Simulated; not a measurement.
The parent structure is BiOF (space group P4/nmm, No. 129; a = 3.737 Å, c = 6.163 Å).

Perturbation: a negative pressure, −2 GPa.

Levels (PAW): PBEsol (420 eV, without spin-orbit coupling); HSE06 (420 eV, scalar-relativistic without spin-orbit coupling).

The geometry is relaxed with PBEsol.

| Property | Value |
|---|---|
| PBEsol lowest conduction level above the VBM at special points | Z 3.11 eV; Γ 3.66 eV; R 4.05 eV |

### Question
Predict the lowest conduction level above the VBM at special points from HSE06.

### Answer
The lowest conduction level above the VBM at special points becomes Z 4.47 eV; Γ 4.97 eV; R 5.36 eV (PBEsol: Z 3.11 eV; Γ 3.66 eV; R 4.05 eV).

Single points use the geometry relaxed with PBEsol. HSE06 gaps are upper bounds (no full band path). The levels and masses belong to the bands next to the band gap. Load acts through the strain it causes; cell and atoms are relaxed under it. No phonon test of stability was made.
